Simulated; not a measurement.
## Effective masses and thermopower of GaN (Imm2)

Input:

```
CELL_PARAMETERS angstrom
     -0.04128     2.20160     2.29892
      2.20160    -0.04128     2.29892
      2.16032     2.16032     0.00000
ATOMIC_POSITIONS crystal
  Ga 0.99707 0.99707 0.00293
  N  0.25293 0.25293 0.24707
```

Calculation: PBE with spin-orbit coupling, rigid bands (plane waves, PAW). Condition of this run: uniaxial stress along [110] of 12 GPa (compression positive) (the target of the relaxation). Geometry: cell and atoms relaxed with PBEsol, then loaded as said.

- band gap = 1.64 eV
- electron conductivity mass (300 K, dilute) = 0.174 (x), 0.174 (y), 0.186 (z) mₑ
- hole conductivity mass (300 K, dilute) = 0.45 (x), 0.45 (y), 1.05 (z) mₑ; x and y are equal by symmetry, but the xy plane is not isotropic: holes are much lighter along the stress axis [110] than at right angles to it in the plane
- effective density of states N_c (300 K) = 1.9e18 cm⁻³
- effective density of states N_v (300 K) = 2.9e19 cm⁻³
- density-of-states mass, electrons = 0.176 mₑ
- density-of-states mass, holes = 1.10 mₑ
- Seebeck coefficient, n-type 1e19 cm⁻³, 300 K = -104 μV/K
- best n-type power factor at 300 K for τ = 10 fs (best of x, y and z; densities from 1e16 to 1e21 cm⁻³ tried, whether or not they can be reached) = 1.62 μW/(cm·K²) at 1e19 cm⁻³
- Seebeck coefficient, p-type 1e19 cm⁻³, 300 K = 313 μV/K

Rigid bands; masses and Seebeck coefficients take one relaxation time τ for all states and one kind of carrier; polarons and phonon drag are left out. Geometry: cell and atoms relaxed with PBEsol.

This is zinc-blende GaN, whose cubic symmetry the stress lowers to Imm2. The form stable at room temperature and pressure is wurtzite (space group No. 186).
